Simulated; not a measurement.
# Carrier properties of BP (P6_3mc)

Data:

```xyz
4
Lattice="3.1793 0.0000 0.0000 -1.5897 2.7534 0.0000 0.0000 0.0000 5.2744" Properties=species:S:1:pos:R:3 pbc="T T T"
B      1.5897     0.9178     2.6396
B      0.0000     1.8356     0.0024
P      1.5897     0.9178     4.6128
P      0.0000     1.8356     1.9755
```

These are PBEsol with spin-orbit coupling, rigid bands (plane waves, PAW) values and carry that method's errors. Geometry: cell and atoms relaxed with PBEsol.

```yaml
band_gap: 0.81 eV
electron conductivity mass (300 K, dilute): 0.43 (x), 0.43 (y), 0.25 (z) mₑ
hole conductivity mass (300 K, dilute): 0.43 (x), 0.43 (y), 0.59 (z) mₑ
effective density of states N_c (300 K): 1.0e19 cm⁻³
effective density of states N_v (300 K): 1.0e19 cm⁻³
density_of_states_mass_electrons: 0.55 mₑ
density_of_states_mass_holes: 0.55 mₑ
Seebeck coefficient, n-type 1e19 cm⁻³, 300 K: -228 μV/K
Seebeck coefficient, p-type 1e19 cm⁻³, 300 K: 253 μV/K
best p-type power factor at 300 K for τ = 10 fs (best axis; densities from 1e16 to 1e21 cm⁻³ tried, whether or not they can be reached): 6.1 μW/(cm·K²) at 1e20 cm⁻³
```

Rigid bands; masses and Seebeck coefficients take one relaxation time τ for all states and one kind of carrier; polarons and phonon drag are left out.

BP (P6_3mc) is not the form stable at room temperature and pressure; it is a metastable, high-pressure, high- or low-temperature or hypothetical form.
